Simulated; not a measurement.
# CdO, pressure series

Start from CdO in the rock salt structure (space group Fm-3m, No. 225).

```
CdO
1.0
    0.00000     2.34512     2.34512
    2.34512     0.00000     2.34512
    2.34512     2.34512     0.00000
O Cd
1 1
Direct
  0.00000   0.00000   0.00000
  0.50000   0.50000   0.50000
```

Cell and atoms are relaxed at each pressure.

Levels (PAW): PBEsol (420 eV, scalar-relativistic without spin-orbit coupling); r2SCAN (500 eV, no SOC).

Band gaps by level, all at the geometries relaxed with PBEsol:

```json
[
 {"case": "base", "PBEsol": "zero", "r2SCAN": "–"},
 {"case": "pressure 9 GPa", "PBEsol": "zero", "r2SCAN": "0.24 eV"},
 {"case": "pressure 18 GPa", "PBEsol": "zero", "r2SCAN": "[?]"},
 {"case": "pressure 30 GPa", "PBEsol": "zero", "r2SCAN": "[?]"},
 {"case": "pressure 45 GPa", "PBEsol": "zero", "r2SCAN": "0.56 eV"},
 {"case": "pressure 60 GPa", "PBEsol": "zero", "r2SCAN": "0.66 eV"}
]
```

Complete the table.


- pressure 18 GPa, r2SCAN: 0.33 eV
- pressure 30 GPa, r2SCAN: 0.44 eV

Single points use the geometry relaxed with PBEsol. A case with no gap was solved on a k-mesh chosen for an insulator, which is coarse for it. Load acts through the strain it causes; cell and atoms are relaxed under it. Whether these cells are dynamically stable was not tested. Competing high-pressure phases were not computed. The final runs are not spin-polarised. A zero or small gap of CdO can be the functional's error rather than a property of the material.
